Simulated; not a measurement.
Consider the formation energy of NiH (rock salt, Fm-3m) from the elements. Reaction: Ni (fcc) + 1/2 H2 (gas) → NiH (rock salt). A negative value means that the right-hand side lies lower. The value is per atom of the solid.

NiH (rock salt, Fm-3m), 2 atoms in the cell; this is a structure built by hand that this text hasn't matched to a measured one; spin state with PBE: no moments, k-point mesh 16×16×16 on the run's own vectors.
```
CELL_PARAMETERS angstrom
      0.00000     1.86118     1.86118
      1.86118     0.00000     1.86118
      1.86118     1.86118     0.00000
ATOMIC_POSITIONS crystal
  Ni 0.00000 0.00000 0.00000
  H  0.50000 0.50000 0.50000
```

Ni (fcc, Fm-3m), 1 atom in the cell; spin state with PBE: net moment 0.6 μB a cell, k-point mesh 30×30×30 on the run's own vectors. Conventional cell: a = b = c = 3.521 Å, α = β = γ = 90.00°.

An isolated H2 molecule (singlet) in a box of 11 × 11 × 13 Å.

Plane-wave PAW calculations with the program, its default PAW set, cutoff 420 eV. The structures are at rest with PBE. Neutral cells; Fermi-Dirac smearing of at most 0.10 eV in the solids, energies taken to zero width. A dispersion term (D3(BJ), or D4 for r2SCAN) was computed beside these levels and is taken off wherever the name lacks it. Static lattices, no vibrational contributions. Spin states are those reached from the starting moments, not proven ground states.

Task: Estimate the value that PBE returns for this input.

Result: -0.03 eV/atom, for Ni (fcc) + 1/2 H2 (gas) → NiH (rock salt).
